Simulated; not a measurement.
**Response to strain in MgSe**

The parent structure is MgSe in the rock salt structure (space group Fm-3m, No. 225).

```
CELL_PARAMETERS angstrom
      0.00000     2.72478     2.72478
      2.72478     0.00000     2.72478
      2.72478     2.72478     0.00000
ATOMIC_POSITIONS crystal
  Mg 0.00000 0.00000 0.00000
  Se 0.50000 0.50000 0.50000
```

Cartesian axes are those of the cell as printed.

Strains are applied to the cell and any free atomic positions relax.

Level of theory: DFT with PBEsol, PAW potentials and a 420 eV plane-wave cutoff, scalar-relativistic without spin-orbit coupling.

Notes on the quantities. energy relative to the base: free energy F; pressure: mean of the normal stresses, compression positive.

| variant | energy relative to the base | band gap | pressure | volume per atom |
|---|---|---|---|---|
| base | 0 meV/atom | 1.78 eV | 0.00 GPa | 20.23 Å³ |
| uniaxial strain ε_zz = −2.50 % | +5.5 meV/atom | 1.70 eV | 1.82 GPa | 19.72 Å³ |
| uniaxial strain ε_zz = −2.00 % | +3.5 meV/atom | 1.71 eV | 1.42 GPa | 19.83 Å³ |
| uniaxial strain ε_zz = −1.50 % | +1.9 meV/atom | 1.73 eV | 1.04 GPa | 19.93 Å³ |
| uniaxial strain ε_zz = −1.00 % | +0.8 meV/atom | 1.74 eV | 0.68 GPa | 20.03 Å³ |
| uniaxial strain ε_zz = −0.50 % | +0.2 meV/atom | 1.76 eV | 0.33 GPa | 20.13 Å³ |
| uniaxial strain ε_zz = +0.50 % | +0.2 meV/atom | 1.74 eV | -0.31 GPa | 20.33 Å³ |
| uniaxial strain ε_zz = +1.00 % | +0.8 meV/atom | 1.71 eV | -0.62 GPa | 20.43 Å³ |
| uniaxial strain ε_zz = +2.00 % | (withheld) | (withheld) | (withheld) | 20.63 Å³ |
| uniaxial strain ε_zz = +3.00 % | +6.4 meV/atom | 1.60 eV | -1.69 GPa | 20.84 Å³ |

**Question.** Complete the table.

**Answer.** 
- uniaxial strain ε_zz = +2.00 %, energy relative to the base: +3.0 meV/atom
- uniaxial strain ε_zz = +2.00 %, band gap: 1.66 eV
- uniaxial strain ε_zz = +2.00 %, pressure: -1.18 GPa

No phonon test of stability was made.
